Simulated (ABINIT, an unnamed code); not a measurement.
An ABINIT input for a self-consistent single point of ZrCl₃ (P6_3/mcm, 8 atoms in the cell) (DFT, LDA (PW92), plane waves, norm-conserving pseudopotentials (PseudoDojo nc-sr-04 LDA standard)):

```
# ZrCl3, PseudoDojo nc-sr-04 LDA standard
pp_dirpath "./"
pseudos "Zr.upf, Cl.upf"
acell 3*1.0
rprim
        12.1037801214   -0.0000002997    0.0000000000
        -6.0518898012   10.4821812168    0.0000000000
         0.0000000000    0.0000000000   11.2016671880
natom 8
ntypat 2
znucl 40 17
typat 1 1 2 2 2 2 2 2
xcart
         0.0000000000    0.0000000000    5.6008335940
         0.0000000000    0.0000000000    0.0000000000
         8.3018617475   -0.0000002055    8.4012503910
         3.8019183739   -0.0000000941    2.8004167970
         4.1509310517    7.1896230692    2.8004167970
         1.9009592685    3.2925578479    8.4012503910
        -4.1509306957    7.1896232748    8.4012503910
        -1.9009591054    3.2925579420    2.8004167970
ecut 70 Ry
ixc 7
occopt 7
tsmear 0.1 eV
nband 42
kptopt 1
ngkpt 5 5 5
nshiftk 1
shiftk 0 0 0
nstep 80
tolvrs 1.0e-10
prtwf 0
prtden 0
```

Question: Translate this input to the unnamed code.

Answer: One input that does it (others would too):

Unnamed-code input:
```yaml
# ZrCl3
crystal:
  lattice:
    - [6.40504500, 0.00000000, 0.00000000]
    - [-3.20252200, 5.54693100, 0.00000000]
    - [0.00000000, 0.00000000, 5.92766700]
  atoms:
    - { symbol: Zr, position: [0.00000000, 0.00000000, 0.50000000] }
    - { symbol: Zr, position: [0.00000000, 0.00000000, 0.00000000] }
    - { symbol: Cl, position: [0.68589000, 0.00000000, 0.75000000] }
    - { symbol: Cl, position: [0.31411000, 0.00000000, 0.25000000] }
    - { symbol: Cl, position: [0.68589000, 0.68589000, 0.25000000] }
    - { symbol: Cl, position: [0.31411000, 0.31411000, 0.75000000] }
    - { symbol: Cl, position: [0.00000000, 0.68589000, 0.75000000] }
    - { symbol: Cl, position: [0.00000000, 0.31411000, 0.25000000] }
kpoints:
  mp_grid:
    grid: [5, 5, 5]
hamiltonian:
  xc: lda
  pseudopotentials:
    paw: { folder: ./paw }
    kind: paw
scf:
  occupations:
    method: gaussian
    width: 0.1 eV
output:
  forces: true
  eigenvalues: true
  stress: true
```

Basis, cutoffs, solver keys and any potentials are the target program's own. This input uses DFT, LDA (PW92), plane waves, PAW files made with PBE. LDA parametrisations can differ slightly between programs.

The starting cell comes from a database of computed structures (which also holds hypothetical and non-ambient phases and stackings), without a prior relaxation at this level. For this run, on top of that: lattice scaled by 0.98.
